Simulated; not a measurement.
Response to strain in ZnS

The parent structure is ZnS in the zinc blende structure (space group F-43m, No. 216).

```
ZnS
1.0
    0.00000     2.72175     2.72175
    2.72175     0.00000     2.72175
    2.72175     2.72175     0.00000
S Zn
1 1
Direct
  0.75000   0.75000   0.75000
  0.00000   0.00000   0.00000
```

Cartesian axes are those of the cell as printed.

Strains are applied to the cell and any free atomic positions relax; under biaxial strain the out-of-plane vector relaxes too.

Calculations: plane-wave PAW DFT at the PBE level (unnamed code 420 eV), without spin-orbit coupling, earlier PAW set.

Candidates:
(a) biaxial strain +2.45 %, plane normal [001], relaxed out of plane
(b) biaxial strain −1.70 %, plane normal [111], relaxed out of plane
(c) uniaxial strain ε_yy = +2.61 %
(d) uniaxial strain ε_zz = +0.65 %
(e) biaxial strain +0.54 %, plane normal [110], relaxed out of plane

Base values:

```
Item       Result
--------  -------
Band gap  2.01 eV
```

Q: Order them by band gap, lowest first.

A: (a) biaxial strain +2.45 %, plane normal [001], relaxed out of plane (1.81 eV), (c) uniaxial strain ε_yy = +2.61 % (1.87 eV), (e) biaxial strain +0.54 %, plane normal [110], relaxed out of plane (1.95 eV), (d) uniaxial strain ε_zz = +0.65 % (1.98 eV), (b) biaxial strain −1.70 %, plane normal [111], relaxed out of plane (2.05 eV)

A biaxial case was relaxed in a doubled cell and then solved in the primitive one. Stability against distortions was not tested.
